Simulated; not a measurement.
# BeS with two functionals, S → Si

The reference is BeS in the zinc blende structure (space group F-43m, No. 216; a = 4.8757 Å).

(Cell as relaxed with PBE.)

Levels (PAW, earlier PAW set): PBE (420 eV, without spin-orbit coupling); r2SCAN (500 eV, no SOC).

Each level relaxes its own structure.

```
base                      PBE    r2SCAN
-------------------  --------  --------
volume per atom      14.49 Å³  14.42 Å³
lattice parameter a   4.876 Å   4.868 Å
band gap              3.15 eV   3.59 eV
```

One thing is altered: Si takes the place of S on all its sites; the structure is relaxed again.

| quantity | PBE | r2SCAN |
|---|---|---|
| lattice parameter a | 5.141 Å | ? |
| band gap | zero | ? |

Q: What does r2SCAN give?

A: 
- lattice parameter a, r2SCAN: 5.143 Å
- band gap, r2SCAN: zero

The two agree on the band gap. Neither level is exact; r2SCAN is the comparison here, not a measurement.

Whether these cells are dynamically stable was not tested. As relaxed here, BeSi is a hypothetical phase, not in the database extracts checked. The final runs are not spin-polarised.
